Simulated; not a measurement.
A structure of AlN 3C with twin stacking, 10 layers (in a parent form that need not be the stable one) off equilibrium:

```xyz
20
Lattice="3.1135 0.0000 0.0000 -1.5567 2.6963 0.0000 0.0000 0.0000 25.4214" Properties=species:S:1:pos:R:3 pbc="T T T"
Al     0.0000     0.0000     0.0000
N      0.0000     0.0000     1.9066
Al     0.0000     1.7976     2.5421
N      0.0000     1.7976     4.4487
Al     0.0000     3.5951     5.0843
N      0.0000     3.5951     6.9909
Al     0.0000     0.0000     7.6264
N      0.0000     0.0000     9.5330
Al     0.0000     1.7976    10.1685
N      0.0000     1.7976    12.0752
Al     0.0000     3.5951    12.7107
N      0.0000     3.5951    14.6173
Al     0.0000     1.7976    15.2528
N      0.0000     1.7976    17.1594
Al     0.0000     0.0000    17.7950
N      0.0000     0.0000    19.7016
Al     0.0000     3.5951    20.3371
N      0.0000     3.5951    22.2437
Al     0.0000     1.7976    22.8792
N      0.0000     1.7976    24.7858
```

Calculation: PBE (plane waves to 420 eV, PAW). Scalar-relativistic, without spin–orbit coupling. Its k-point mesh 9×9×2, Fermi–Dirac width 0.01 eV.

Problem. What forces act on the atoms (eV/Å, in the order given), and what is the pressure?

Solution. 
```csv
atom,Fx,Fy,Fz
Al1,0.000,0.000,0.103
N2,0.000,0.000,0.043
Al3,0.000,0.000,-0.193
N4,0.000,0.000,0.039
Al5,0.000,0.000,-0.039
N6,0.000,0.000,0.041
Al7,0.000,0.000,-0.042
N8,0.000,0.000,0.043
Al9,0.000,0.000,-0.039
N10,0.000,0.000,0.045
Al11,0.000,0.000,0.103
N12,0.000,0.000,0.043
Al13,0.000,0.000,-0.193
N14,0.000,0.000,0.039
Al15,0.000,0.000,-0.039
N16,0.000,0.000,0.041
Al17,0.000,0.000,-0.042
N18,0.000,0.000,0.043
Al19,0.000,0.000,-0.039
N20,0.000,0.000,0.045
```

Pressure: -0.05 GPa.
